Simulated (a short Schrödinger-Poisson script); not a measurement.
From a short Schrödinger-Poisson script (our own, NumPy): 1D Poisson equation in equilibrium, electrons quantum, Hartree (BenDaniel-Duke, 12 states a valley, the channel's in-plane mass for all, wave functions ending at the dielectric), parabolic valleys, classical holes, full ionisation, no traps, pinning or gate leakage.

Stack: symmetric double-gate stack, ZrO2 on p-type In0.53Ga0.47As, at 300 K.

From the gate side: 13.6 nm ZrO2; 14 nm In0.53Ga0.47As, acceptors 2e17 cm⁻³; 13.6 nm ZrO2.

Constants are typed, rounded textbook-type inputs, not results; the design itself was drawn at random and stands for no fabricated device. ZrO2: permittivity 25, conduction-band edge (eV) 1.91, gap (eV) 5.7, electron mass (mₑ) 0.3. In0.53Ga0.47As: permittivity 13.9, conduction-band edge (eV) 0, gap (eV) 0.74, Nv at 300 K (cm⁻³) 7.7e18.

Channel valleys (confinement mass, in-plane density-of-states mass, number): Γ 0.041, 0.041, 1. At the gates, both at one voltage, the conduction-band edge of layer 1 lies 2.21 eV − eVg above the Fermi level of the channel. Gaps are held at their typed values at every temperature. Mesh 0.03 nm at interfaces.

### Question
Give the gate voltage at 1e11 electrons/cm² (V); the capacitance of both gates at Vg = 1.7 V (μF/cm²); the sheet density of all electrons at Vg = 0.5 V (cm⁻²).

### Answer
gate voltage at 1e11 electrons/cm² (V): 0.35; capacitance of both gates at Vg = 1.7 V (μF/cm²): 1.86; sheet density of all electrons at Vg = 0.5 V (cm⁻²): 1.03e12. Above a few 1e12 electrons/cm² a light Γ valley is non-parabolic and upper valleys begin to fill, which the model leaves out.
